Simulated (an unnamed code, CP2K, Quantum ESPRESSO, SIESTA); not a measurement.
**Code comparison for C (P1, 4 atoms in the cell)**

Self-consistent single point, at a second geometry (atoms moved at random). First geometry:

```
CELL_PARAMETERS angstrom
      1.23319     0.71198     8.28262
     -1.23319     0.71198     8.28262
      0.00000    -1.42396     8.28262
ATOMIC_POSITIONS crystal
  C  0.91283 0.91283 0.91283
  C  0.08717 0.08717 0.08717
  C  0.24615 0.24615 0.24615
  C  0.75385 0.75385 0.75385
```

Second geometry:
```
C
1.0
    1.23319     0.71198     8.28262
   -1.23319     0.71198     8.28262
    0.00000    -1.42396     8.28262
C
4
Direct
  0.91356   0.92305   0.90046
  0.10355   0.06711   0.09026
  0.23772   0.25054   0.25142
  0.74517   0.75930   0.75786
```

Shared settings, as the unnamed code writes them: kpoints.mp_grid.grid = 8 8 8; scf.occupations.method = fermi_dirac; scf.occupations.width = 0.1 eV. Potentials and cutoffs stand in the table.

| code | model | ΔF from the first geometry (meV/atom) | pressure (GPa) | largest force (eV/Å) | gap on the mesh (eV) | cutoff |
|---|---|---|---|---|---|---|
| SIESTA | LDA PW92, numerical atomic orbitals DZP, PseudoDojo LDA standard norm-conserving potentials (rewritten from UPF to PSML) | 41.8 | 3.74 | 3.904 | 1.045 | grid 300 Ry |
| unnamed code | LDA (PW92), default PAW files made with PBE | 37.2 | -5.75 | 3.442 | 1.047 | 420 eV |
| CP2K | LDA (Pade form), GPW, DZVP-MOLOPT-SR-GTH basis, GTH-PADE potentials (GTH_POTENTIALS) | 37.5 | -4.99 | 3.480 | 1.052 | grid 400 Ry |
| Quantum ESPRESSO | LDA (PZ), PSlibrary ultrasoft (LDA, semicore) pseudopotentials | 37.1 | -4.50 | 3.439 | 1.047 | 45 Ry |

Size of the force on each atom (eV/Å): Sizes of forces hide their directions.

| code | C1 | C2 | C3 | C4 |
|---|---|---|---|---|
| SIESTA | 2.377 | 3.904 | 2.378 | 3.903 |
| unnamed code | 2.106 | 3.442 | 2.107 | 3.442 |
| CP2K | 2.127 | 3.480 | 2.128 | 3.480 |
| Quantum ESPRESSO | 2.104 | 3.439 | 2.105 | 3.439 |

Gaps are read on the mesh, and here they are an artefact of it. The cell holds graphene layers, spaced wider than in graphite, whose bands meet at or near the K points of the layers. The 8 8 8 mesh misses these points, so the gap of about 1 eV isn't the material's, and the codes' agreement on it doesn't make it real.

The spread over the programs that give each value: ΔF from the first geometry within 4.7 meV/atom; pressure within 9.49 GPa; largest force within 0.465 eV/Å; gap on the mesh within 0.007 eV.

SIESTA and CP2K use small atom-centred bases, whose incompleteness enters pressures, forces and empty levels differently from a plane-wave cutoff. The unnamed code's pressure is given at a fixed set of plane waves, as the other plane-wave codes print theirs; with its correction for the finite basis it is -5.17 GPa (the shift of 0.58 GPa shows how far the cutoff is from converged). The same LDA comes in different parametrisations, which differ slightly. In the pressure, SIESTA (by 8.87) lies more than 1 GPa from the median of the plane-wave programs. In the force vectors, SIESTA (by 0.467) lies more than 0.08 eV/Å from the median of the plane-wave programs.

The starting cell comes from a database of computed structures (which also holds hypothetical and non-ambient phases and stackings), without a prior relaxation at this level. For this run, on top of that: atoms moved at random.

Keys are those of the unnamed code.
